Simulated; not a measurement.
# Response to strain in K

Base system: K in the bcc (W type) structure (space group Im-3m, No. 229; a = 5.215 Å; cell relaxed with 0.05 eV smearing). Axes: x, y, z lie along the cube axes.

Strains are applied to the cell along z, with the other cell strains held at zero. All rows use 0.1 eV smearing and an 18×18×18 k-mesh, denser than the one used to relax the cell. This leaves a pressure of about 0.01 GPa on the base, which raises the energies under compression slightly and lowers those under tension.

All numbers come from DFT with PBEsol, PAW potentials and a 420 eV plane-wave cutoff, no spin-orbit coupling.

Notes on the quantities. energy relative to the base: free energy F; pressure: mean of the normal stresses, compression positive.

```json
[
 {"variant": "base", "energy relative to the base": "0 meV/atom", "volume per atom": "70.90 Å³", "pressure": "0.0 GPa"},
 {"variant": "uniaxial strain ε_zz = −2.50 %", "energy relative to the base": "?", "volume per atom": "69.13 Å³", "pressure": "0.1 GPa"},
 {"variant": "uniaxial strain ε_zz = −2.00 %", "energy relative to the base": "?", "volume per atom": "69.48 Å³", "pressure": "0.1 GPa"},
 {"variant": "uniaxial strain ε_zz = −1.50 %", "energy relative to the base": "+0.3 meV/atom", "volume per atom": "69.83 Å³", "pressure": "0.1 GPa"},
 {"variant": "uniaxial strain ε_zz = −0.50 %", "energy relative to the base": "0.0 meV/atom", "volume per atom": "70.54 Å³", "pressure": "0.0 GPa"},
 {"variant": "uniaxial strain ε_zz = +0.50 %", "energy relative to the base": "0.0 meV/atom", "volume per atom": "71.25 Å³", "pressure": "0.0 GPa"},
 {"variant": "uniaxial strain ε_zz = +1.00 %", "energy relative to the base": "0.0 meV/atom", "volume per atom": "71.61 Å³", "pressure": "0.0 GPa"},
 {"variant": "uniaxial strain ε_zz = +2.00 %", "energy relative to the base": "+0.3 meV/atom", "volume per atom": "72.32 Å³", "pressure": "-0.1 GPa"},
 {"variant": "uniaxial strain ε_zz = +2.50 %", "energy relative to the base": "?", "volume per atom": "72.67 Å³", "pressure": "-0.1 GPa"},
 {"variant": "uniaxial strain ε_zz = +3.00 %", "energy relative to the base": "?", "volume per atom": "73.03 Å³", "pressure": "-0.1 GPa"}
]
```

Q: Complete the table.

A: 
- uniaxial strain ε_zz = −2.50 %, energy relative to the base: +0.7 meV/atom
- uniaxial strain ε_zz = −2.00 %, energy relative to the base: +0.5 meV/atom
- uniaxial strain ε_zz = +2.50 %, energy relative to the base: +0.4 meV/atom
- uniaxial strain ε_zz = +3.00 %, energy relative to the base: +0.6 meV/atom

No phonon test of stability was made.
